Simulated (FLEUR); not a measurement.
The end of a FLEUR log for NiAl (P4mm, 2 atoms in the cell) (DFT, LDA (Perdew-Zunger), all-electron FLAPW (FLEUR), scalar-relativistic valence):

```
      Welcome to FLEUR        (www.flapw.de)
      MaX-Release 8.1          (www.max-centre.eu)

 ========== k-point set info ==========
 Selected k-point list: default-1
 k-point list type: mesh
 4 x 4 x 4
 Number of k points: 18

 ------------Calculation Setup---------------------------
           1           2           3           6           9          18
 Number of basis functions:          321
 Instability in determination of fermi-level,
 doubled temperature broading to continue
 Instability in determination of fermi-level,
 doubled temperature broading to continue
 Instability in determination of fermi-level,
 doubled temperature broading to continue
 Instability in determination of fermi-level,
 doubled temperature broading to continue
 Instability in determination of fermi-level,
 doubled temperature broading to continue
 Instability in determination of fermi-level,
 doubled temperature broading to continue
 Instability in determination of fermi-level,
 doubled temperature broading to continue
 Instability in determination of fermi-level,
 doubled temperature broading to continue
 Instability in determination of fermi-level,
 doubled temperature broading to continue
 Instability in determination of fermi-level,
 doubled temperature broading to continue
 Instability in determination of fermi-level,
 doubled temperature broading to continue
 Instability in determination of fermi-level,
 doubled temperature broading to continue
 Instability in determination of fermi-level,
 doubled temperature broading to continue
 Instability in determination of fermi-level,
 doubled temperature broading to continue
 Instability in determination of fermi-level,
 doubled temperature broading to continue
 Instability in determination of fermi-level,
 doubled temperature broading to continue
 Instability in determination of fermi-level,
 doubled temperature broading to continue
 Instability in determination of fermi-level,
 doubled temperature broading to continue
 Instability in determination of fermi-level,
 doubled temperature broading to continue
 Instability in determination of fermi-level,
 doubled temperature broading to continue
 Instability in determination of fermi-level,
 doubled temperature broading to continue
**************FLEUR-Error*****************
Error message: Determination of fermi-level did not converge
Error occurred in subroutine: ef_newton
Hint: change temp. broad., set gauss = T, or use finer k mesh
Error from PE:0/1
 Last known location:
```

Main settings of its input:

- Kmax = 4.5 1/bohr
- GmaxXC = 22.5 1/bohr
- xcFunctional = pz
- jspins = 1
- l_soc = F
- mode = hist
- fermiSmearingEnergy = 0.00367493 Htr
- mesh (inpgen div1-3) = 4 4 4
- inpgen gamma flag = true
- Gmax = 22.5 1/bohr
- numbands = 0
- maxIterBroyd = 25

**Question.** Going by the log, which step stopped this run, and do more SCF iterations address it?

**Answer.** The search for the Fermi level failed (`ef_newton`). The code doubled the temperature broadening again and again, and still found no converged level. This is not an SCF cycle that ran out of steps, so allowing more iterations does not address it. The code's own hint is to change the broadening, switch to Gaussian smearing or use a finer k mesh. The log does not show why the search became unstable, so none of these is sure to help.

The starting cell has typed, rounded lattice constants, without a prior relaxation at this level. Its lattice was rescaled by up to half a per cent. One atom was moved a little off its site on purpose. For this run, on top of that: lattice scaled by 0.98. Values depend on the basis (sphere radii, cutoffs, local orbitals), which need not be converged.
